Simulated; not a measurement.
Starting structure for CF2 on the 1x1 (0001) surface of hcp Ru, one in a 2x2 cell, started at the site 'bridge Ru-Ru (span 2.7 Å)'.

```
CELL_PARAMETERS angstrom
      5.44280     0.00000     0.00000
     -2.72140     4.71360     0.00000
      0.00000     0.00000    25.50000
ATOMIC_POSITIONS crystal
  Ru 0.33333 0.16667 0.37633
  Ru 0.33333 0.66667 0.37633
  Ru 0.83333 0.16667 0.37633
  Ru 0.83333 0.66667 0.37633
  Ru 0.16667 0.33333 0.45766
  Ru 0.16667 0.83333 0.45766
  Ru 0.66667 0.33333 0.45766
  Ru 0.66667 0.83333 0.45766
  Ru 0.33333 0.16667 0.54234
  Ru 0.33333 0.66667 0.54234
  Ru 0.83333 0.16667 0.54234
  Ru 0.83333 0.66667 0.54234
  Ru 0.16667 0.33333 0.62367
  Ru 0.16667 0.83333 0.62367
  Ru 0.66667 0.33333 0.62367
  Ru 0.66667 0.83333 0.62367
  C  0.16667 0.08333 0.69426
  F  0.36142 0.08333 0.72563
  F  0.97191 0.08333 0.72563
```

These are PBE (plane waves to 420 eV, PAW) values and carry that method's errors.

Slab: 19 atoms, 6.3 Å thick at the start under the adsorbate (thin: gaps and levels are the slab's own); k 6x6x1, smearing 0.1 eV, dipole-corrected; 8 atoms held, the rest relaxed; no symmetry held; no spin, no spin-orbit, no U, no dispersion correction. Held atoms (counted from 1): 1, 2, 3, 4, 5, 6, 7, 8.

Problem. Which atoms move most when this structure relaxes, how far, and what energy is gained?

Solution. the energy falls by 0.58 eV. At the end it is bonded to 2 Ru. In PBE it is, or lies within 0.03 eV of, the lowest of the starts that converged. Moves over a fifth of the largest (Å, atoms counted from 1):

```
atom    Δx     Δy     Δz
----  ----  -----  -----
F18   0.15   0.70  -0.27
F19   0.41  -0.37   0.05
C17   0.14   0.08  -0.16
```

Path of the relaxation:

```tsv
step	E − E_final (eV)	largest force component (eV/Å)
1	0.576	2.438
2	0.227	1.293
4	0.032	0.409
5	0.010	0.128
7	0.005	0.063
8	0.003	0.035
10	0.000	0.043
11	0.000	0.012
```
